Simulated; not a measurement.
Input and output of a self-consistent single point for Zr (Im-3m, 1 atom in the cell) (unnamed code).

Method: LDA (PW92), harder PAW files (source: dft) made with PBE (plane waves; the unnamed code).

```
CELL_PARAMETERS angstrom
     -1.79980     1.79980     1.79980
      1.79980    -1.79980     1.79980
      1.79980     1.79980    -1.79980
ATOMIC_POSITIONS crystal
  Zr 0.00000 0.00000 0.00000
```

Reference input (self-consistent single point, DFT, LDA (PW92), plane waves, PAW files made with PBE): basis.ecutwfc = 420 eV; kpoints.mp_grid.grid = 13 13 13; hamiltonian.xc = lda; hamiltonian.pseudopotentials = {kind: paw} (the program's default PAW files); scf.occupations.method = fermi_dirac; scf.occupations.width = 0.1 eV. This run's input differs from it in these lines:

Unnamed-code input:
```diff
@@ -8,3 +8,3 @@
 basis:
-  ecutwfc: 420.0
+  ecutwfc: 230.0
 kpoints:
@@ -13,3 +13,3 @@
   xc: lda
-  pseudopotentials: { kind: paw }
+  pseudopotentials: { kind: paw, source: dft }
 scf:
```

Log, with long lists cut:

```
SCF iter   1: F=—  HF=-4077.159745 eV  |F-HF|=—  |Δ(HF+E_count)|=         —  Δρ=4.04e-2  dr2=3.50e-1  ethr=3.10e-3  ⟨swp⟩=4.1  Hψ=4284  notcnv=0
all-band conjugate gradients solve this SCF's bands
preconditioner: auto → none
SCF iter   2: F=—  HF=-4077.022831 eV  |F-HF|=—  |Δ(HF+E_count)|=   1.37e-1  Δρ=1.05e-2  dr2=9.01e-3  ethr=2.91e-3  ⟨swp⟩=3.0  Hψ=2269  notcnv=0
SCF iter   3: F=—  HF=-4077.021047 eV  |F-HF|=—  |Δ(HF+E_count)|=   1.78e-3  Δρ=3.75e-3  dr2=7.33e-4  ethr=7.51e-5  ⟨swp⟩=2.7  Hψ=1342  notcnv=0
SCF iter   4: F=—  HF=-4077.021011 eV  |F-HF|=—  |Δ(HF+E_count)|=   3.55e-5  Δρ=4.85e-5  dr2=3.42e-7  ethr=6.11e-6  ⟨swp⟩=1.0  Hψ=840  notcnv=0
SCF iter   5: F=—  HF=-4077.021012 eV  |F-HF|=—  |Δ(HF+E_count)|=   5.28e-7  Δρ=4.53e-6  dr2=3.67e-9  ethr=8.33e-10  ⟨swp⟩=5.0  Hψ=3679  notcnv=0
SCF iter   6: F=-4077.021012 eV  HF=-4077.021012 eV  |F-HF|=1.09e-11  |Δ(HF+E_count)|=  6.58e-10  Δρ=5.58e-7  dr2=4.64e-11  ethr=3.06e-11  ⟨swp⟩=1.1  Hψ=2567  notcnv=0
SCF 1 converged in 6 iterations: F = -4077.021012 eV  dr2 = 4.64e-11
Free energy (F): -4077.021012 eV
Internal energy: -4076.957841 eV  (E = F + TS)
E sigma→0 (E₀):  -4076.989427 eV
Entropy (-TS):   -0.063171 eV (-63.171 meV/atom)
Fermi energy:    13.373662 eV
--- Forces (eV/Å), atoms counted from 1 ---
  atom   1  Zr     0.00000000     0.00000000    -0.00000000
--- Stress (GPa, compression-positive) ---
       -9.016804       0.000000      -0.000000
        0.000000      -9.016804      -0.000000
        0.000000       0.000000      -9.016804
  P = ⅓ Tr σ = -9.0168 GPa (-90.168 kbar)
  The stress holds the Pulay correction. Without it, at fixed plane waves, as pw.x and ABINIT print it: P = -44.5285 GPa
```

The run converged in 6 iterations. Against the reference run the pressure goes from -8.11 to -9.02 GPa.

The starting cell comes from a database of computed structures (which also holds hypothetical and non-ambient phases and stackings), without a prior relaxation at this level. Its lattice was rescaled by up to half a per cent. The unnamed code's pressure includes its estimate of the finite-basis (Pulay) stress. Without the estimate this run gives -44.53 GPa. The cutoff lies below the one recommended for these files, and the large Pulay part shows that the basis is far from complete. The change in pressure from the reference run is therefore numerical, and as both the files and the cutoff were changed, it can't be put down to one of them alone.
